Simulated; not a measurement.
**MgSe, response to strain**

Base system: MgSe in the rock salt structure (space group Fm-3m, No. 225).

```
MgSe
1.0
    0.00000     2.69565     2.69565
    2.69565     0.00000     2.69565
    2.69565     2.69565     0.00000
Mg Se
1 1
Direct
  0.00000   0.00000   0.00000
  0.50000   0.50000   0.50000
```

Cartesian axes are those of the cell as printed.

Strains are applied to the cell and any free atomic positions relax; under biaxial strain the out-of-plane vector relaxes too.

All numbers come from plane-wave PAW DFT at the LDA level (unnamed code 420 eV), no SOC.

Notes on the quantities. energy relative to the base: free energy F.

| biaxial strain, plane normal [001], relaxed out of plane (%) | energy relative to the base (meV/atom) |
|---|---|
| 0 | 0.0 |
| 0.5 | 0.5 |
| 1 | 1.8 |
| 1.5 | ? |
| 2 | 6.9 |
| 2.5 | 10.5 |
| 3 | 14.9 |

### Question
Fit ΔE = Aε² + Bε³ (ε in %) to the rows shown and predict the withheld row.

### Answer
Least squares on the printed values gives A = 1.85 and B = -0.067 meV/atom (largest residual 0.0 meV/atom); this predicts 3.9 meV/atom, and the run gives 3.9 meV/atom, in agreement.

Whether these cells are dynamically stable was not tested.
